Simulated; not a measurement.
Defect migration in quartz-type GeO2: interstitial O, charge state -2. The step: several atoms move together, O the farthest; the atom moves 2.17 Å along (0.08, -0.08, -0.36) of the unit cell; the moving atom starts with neighbours Ge at 1.82, Ge at 1.86 Å and ends with Ge at 1.82, Ge at 1.86 Å. A PBE band (plane-wave PAW, the Γ point alone, 72 host sites, 97 SCF runs with any check of the saddle's order, static, no finite-size correction) gives a forward barrier of 0.44 eV. The saddle point's order was not checked, and it lies on a symmetry element of the cell, where a band can be held. The host's phase is taken as given; its stability against other phases was not computed. The charge state is imposed; whether it is stable for some Fermi level was not computed. Sites that were not tried may lie lower.

Single points at the band's start and saddle point can refine it. Rough cost of one point, in units of the band's mean SCF on the same machine:

| Level | Cost of one point |
|---|---|
| PBE, a 2×2×2 k-point mesh shifted by half a step along c | about 7 |
| r2SCAN at 500 eV, the Γ point alone | about 3 |

### Question
Which of these move the barrier by more than 0.1 eV, and how far does each move it?

### Answer
Not one does. PBE, a 2×2×2 k-point mesh shifted by half a step along c: 0.00 eV; r2SCAN at 500 eV, the Γ point alone: -0.05 eV. Each functional is compared with PBE at the same k-points.

The program is a first-principles code.
